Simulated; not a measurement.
Starting structure for the (210) surface of tetragonal WSi2 in its 1x1 cell (cut with top plane 2 Si + W, bottom plane 2 Si + W), outermost plane spacing 0.72 Å in the ideal cut.

```yaml
crystal:
  lattice:
    - [7.22064, 0.00000, 0.00000]
    - [0.00000, 7.86768, 0.00000]
    - [0.00000, 0.00000, 26.50000]
  atoms:
    - { symbol: Si, position: [0.70000, 0.83456, 0.30927] }
    - { symbol: Si, position: [0.70000, 0.16544, 0.30927] }
    - { symbol: W, position: [0.70000, 0.50000, 0.30927] }
    - { symbol: Si, position: [0.40000, 0.33456, 0.33651] }
    - { symbol: Si, position: [0.40000, 0.66544, 0.33651] }
    - { symbol: W, position: [0.40000, 0.00000, 0.33651] }
    - { symbol: Si, position: [0.10000, 0.83456, 0.36376] }
    - { symbol: Si, position: [0.10000, 0.16544, 0.36376] }
    - { symbol: W, position: [0.10000, 0.50000, 0.36376] }
    - { symbol: Si, position: [0.80000, 0.33456, 0.39101] }
    - { symbol: Si, position: [0.80000, 0.66544, 0.39101] }
    - { symbol: W, position: [0.80000, 0.00000, 0.39101] }
    - { symbol: Si, position: [0.50000, 0.83456, 0.41826] }
    - { symbol: Si, position: [0.50000, 0.16544, 0.41826] }
    - { symbol: W, position: [0.50000, 0.50000, 0.41826] }
    - { symbol: Si, position: [0.20000, 0.33456, 0.44550] }
    - { symbol: Si, position: [0.20000, 0.66544, 0.44550] }
    - { symbol: W, position: [0.20000, 0.00000, 0.44550] }
    - { symbol: Si, position: [0.90000, 0.83456, 0.47275] }
    - { symbol: Si, position: [0.90000, 0.16544, 0.47275] }
    - { symbol: W, position: [0.90000, 0.50000, 0.47275] }
    - { symbol: Si, position: [0.60000, 0.33456, 0.50000] }
    - { symbol: Si, position: [0.60000, 0.66544, 0.50000] }
    - { symbol: W, position: [0.60000, 0.00000, 0.50000] }
    - { symbol: Si, position: [0.30000, 0.83456, 0.52725] }
    - { symbol: Si, position: [0.30000, 0.16544, 0.52725] }
    - { symbol: W, position: [0.30000, 0.50000, 0.52725] }
    - { symbol: Si, position: [0.00000, 0.33456, 0.55450] }
    - { symbol: Si, position: [0.00000, 0.66544, 0.55450] }
    - { symbol: W, position: [0.00000, 0.00000, 0.55450] }
    - { symbol: Si, position: [0.70000, 0.83456, 0.58174] }
    - { symbol: Si, position: [0.70000, 0.16544, 0.58174] }
    - { symbol: W, position: [0.70000, 0.50000, 0.58174] }
    - { symbol: Si, position: [0.40000, 0.33456, 0.60899] }
    - { symbol: Si, position: [0.40000, 0.66544, 0.60899] }
    - { symbol: W, position: [0.40000, 0.00000, 0.60899] }
    - { symbol: Si, position: [0.10000, 0.83456, 0.63624] }
    - { symbol: Si, position: [0.10000, 0.16544, 0.63624] }
    - { symbol: W, position: [0.10000, 0.50000, 0.63624] }
    - { symbol: Si, position: [0.80000, 0.33456, 0.66349] }
    - { symbol: Si, position: [0.80000, 0.66544, 0.66349] }
    - { symbol: W, position: [0.80000, 0.00000, 0.66349] }
    - { symbol: Si, position: [0.50000, 0.83456, 0.69073] }
    - { symbol: Si, position: [0.50000, 0.16544, 0.69073] }
    - { symbol: W, position: [0.50000, 0.50000, 0.69073] }
```

These are PBE (plane waves to 420 eV, PAW) values and carry that method's errors.

Set-up: 45 atoms, Si30W15, 10.1 Å thick at the start (thin: gaps and levels are the slab's own); mesh 5x5x1; 0.1 eV smearing; dipole correction on; all atoms relaxed; held to the start's symmetry, so lower structures may exist; no spin, no spin-orbit, no U.

Question: Which atoms move most when this structure relaxes, how far, and what energy is gained?

Answer: the energy falls by 1.21 eV. Moves over a fifth of the largest (Å, atoms counted from 1):

```
atom     Δx     Δy     Δz
----  -----  -----  -----
W3    -0.07   0.00   0.17
W45    0.07   0.00  -0.17
Si1   -0.15  -0.07  -0.01
Si2   -0.15   0.07  -0.01
Si43   0.15  -0.07   0.01
Si44   0.15   0.07   0.01
W6     0.02   0.00   0.15
W42   -0.02   0.00  -0.15
W9    -0.01   0.00   0.08
W39    0.01   0.00  -0.08
W15    0.00   0.00   0.07
W33    0.00   0.00  -0.07
Si4   -0.03   0.02   0.04
Si5   -0.03  -0.02   0.04
Si7    0.00   0.03  -0.05
Si8    0.00  -0.03  -0.05
Si10   0.00  -0.03  -0.05
Si11   0.00   0.03  -0.05
Si34   0.00  -0.03   0.05
Si35   0.00   0.03   0.05
Si37   0.00   0.03   0.05
Si38   0.00  -0.03   0.05
Si40   0.03   0.02  -0.04
Si41   0.03  -0.02  -0.04
```

Path of the relaxation:

```csv
step,E − E_final (eV),largest force component (eV/Å)
1,1.209,2.480
2,0.172,0.759
3,0.039,0.165
5,0.002,0.093
6,0.000,0.016
7,0.000,0.016
```
